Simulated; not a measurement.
# PbS under a change: biaxial strain −1.50 %, plane normal [001], relaxed out of plane

Take PbS in the rock salt structure (space group Fm-3m, No. 225; a = 5.975 Å) as the base. Axes: x, y, z lie along the cube axes.

Now apply this change: compressive biaxial strain of 1.50 % in the plane normal to [001], as in epitaxy on a mismatched substrate; the out-of-plane cell vector and the atoms relax.

Calculations: plane-wave PAW DFT at the r2SCAN level (unnamed code 500 eV), spin-orbit coupling left out. k-mesh 10×10×10 (Γ-centred); smearing 0.05 eV (Fermi–Dirac).

| quantity | base | changed | shift |
|---|---|---|---|
| volume per atom | 26.66 Å³ | 25.97 Å³ | -0.69 Å³ |
| space group | Fm-3m (No. 225) | I4/mmm (No. 139) | – |
| shortest interatomic distance | 2.987 Å | 2.943 Å | -0.0448 Å |
| energy relative to the base (free energy F) | 0 meV/atom | +6.0 meV/atom | +6.0 meV/atom |
| pressure (mean of the normal stresses, compression positive) | -0.1 kbar | 16.7 kbar | +16.74 kbar |
| band gap | 0.69 eV | 0.58 eV | -0.11 eV |
| gap character | direct at L | direct at N (the base's L) | – |
| electron mass | 0.19 mₑ along k, 0.17 mₑ across (at L) | 0.15 mₑ out of plane, 0.17 mₑ in plane (at N, the base's L) | – |
| valley order (the lowest conduction-band minima on the path, energy above the VBM, named in the base's zone) | L along ⟨111⟩ 0.69 eV; a point along ⟨110⟩, about 0.6 Å⁻¹ from Γ 1.58 eV | L along [1-1-1] 0.58 eV; a point along [1-10], about 0.6 Å⁻¹ from Γ 1.53 eV | – |
| out-of-plane strain | – | +0.39 % | – |
| ratio −ε⊥/ε∥ | – | 0.26 | – |
| mean in-plane stress (compression positive) | – | +2.5 GPa | – |

Final structure (turned so that z lies along the plane normal):

```
PbS
1.0
    4.16140     0.00000     0.00000
    0.00000     4.16140     0.00000
    2.08070    -2.08070     2.99887
Pb S
1 1
Direct
  0.00000   0.00000   0.00000
  0.50000   0.50000   0.00000
```

Cost of the whole job for the changed cell (relaxation, final SCF and bands): roughly 29 core-seconds.

Spin-orbit coupling, missing from the scalar runs, can matter with Pb. Effective masses come from finite differences of ±0.01 Å⁻¹. Along k means along the line from Γ to the band edge. No phonon test of stability was made. k-point labels follow each cell's own Brillouin zone.
